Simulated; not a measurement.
**Energy of MoGe (space group No. 221) less that of MoGe (space group No. 187), by level of theory**

Both structures are hypothetical: MoGe set in the CsCl type (No. 221) and in the WC type (No. 187). No measured value is used here.

| level (code) | value (meV/atom) |
|---|---|
| r²SCAN | 226 |
| HSE06 | 276 |
| PBE0 | 305 |

HSE06, PBE0: exact exchange on metals is sensitive to the k mesh and can open a false gap. HSE06, PBE0: the run warned that the count of filled bands differs between k points. Values are at the r²SCAN cell; r²SCAN at the level's own relaxed cell. The program's density-functional and Hartree–Fock values are scalar-relativistic unless marked +SOC, with PAW data made under PBE.

The program is an electronic-structure code.
